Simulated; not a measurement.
H on the 1x1 (10-10) surface of wurtzite ZnO (cut with top plane O + Zn), one in a 2x1 cell, started at the site 'top Zn #2'

Host crystal: wurtzite ZnO, with a band gap (PBE, scalar-relativistic without spin-orbit coupling).

Method: r2SCAN, at the PBE geometry and the start's symmetry (plane waves to 500 eV, PAW).

Slab: 33 atoms, 9.4 Å thick at the start under the adsorbate (thin: gaps and levels are the slab's own); k 3x4x1, smearing 0.01 eV, dipole-corrected; single point; on the structure that PBE left under its start's symmetry; spin-polarised, ending with about 1.0 μB a cell; orders that need a larger cell were not tried, no spin-orbit, no U, no dispersion correction. The program's check for a lower electronic state was not made. It is one chosen start, not shown to be the lowest state of the adsorbate.

adsorption energy against ½ H2(g) at the same level: 2.18 eV
change of the step from the bottom to the top vacuum level, against the clean slab: 0.008 eV
height of the binding atom over the mean of the host atoms within 0.3 Å of the top one: 1.139 Å
magnetic moment of the cell: 1.00 μB
nearest host atoms of the binding atom: Zn at 1.97 Å, O at 2.42 Å, O at 2.42 Å
note: in the relaxation the adsorbate left its starting site by 0.6 Å

A negative adsorption energy means that the adsorbate is more stable on the surface than in its reference.
